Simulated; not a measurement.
Take SnS2 in the 2H-MoS2 type structure (space group P6_3/mmc, No. 194; a = 3.589 Å, c = 11.889 Å; a hypothetical phase, not in the database extracts checked; layered, stacked along the Cartesian z axis) as the base.

The other end (x = 1) is TeS2 (space group P6_3/mmc, No. 194; a hypothetical phase, not in the database extracts checked; layered, stacked along the Cartesian z axis): 23.97 Å³/atom, gap 0.29 eV; this end may not be an ambient phase.

Calculations: PBE-D3(BJ), no SOC, earlier PAW set.

Base values:

The volume per atom is 22.10 Å³.

The change: a fraction x = 0.5 of the Sn sites is given to Te, ordered in a cell of 12 atoms (starting symmetry P-3m1) and fully relaxed.

Starting cell:

```yaml
crystal:
  lattice:
    - [-1.81929, -3.15111, 0.00000]
    - [-1.81929, 3.15111, 0.00000]
    - [0.00000, 0.00000, -24.10807]
  atoms:
    - { symbol: Te, position: [0.66667, 0.33333, 0.87500] }
    - { symbol: Sn, position: [0.66667, 0.33333, 0.37500] }
    - { symbol: Sn, position: [0.33333, 0.66667, 0.62500] }
    - { symbol: Te, position: [0.33333, 0.66667, 0.12500] }
    - { symbol: S, position: [0.66667, 0.33333, 0.69283] }
    - { symbol: S, position: [0.66667, 0.33333, 0.19283] }
    - { symbol: S, position: [0.33333, 0.66667, 0.94283] }
    - { symbol: S, position: [0.33333, 0.66667, 0.44283] }
    - { symbol: S, position: [0.33333, 0.66667, 0.80717] }
    - { symbol: S, position: [0.33333, 0.66667, 0.30717] }
    - { symbol: S, position: [0.66667, 0.33333, 0.55717] }
    - { symbol: S, position: [0.66667, 0.33333, 0.05717] }
```

Q: What happens to the mean first-shell distances?

A: The mean first-shell distances is Sn–S 2.641 Å (end compound 2.626 Å), Te–S 2.709 Å (end compound 2.719 Å).

Q: Predict the new volume per atom.

A: The volume per atom rises by 0.61 Å³, from 22.10 Å³ to 22.71 Å³.

Each cell is one ordered arrangement of few atoms, which overstates ordering effects compared with a random alloy. With Te present, leaving out spin-orbit coupling can change the band edges. Whether these cells are dynamically stable was not tested. The final runs are not spin-polarised. The zero or small gap of SnTeS4, SnS2 and TeS2 can change with the level of theory.
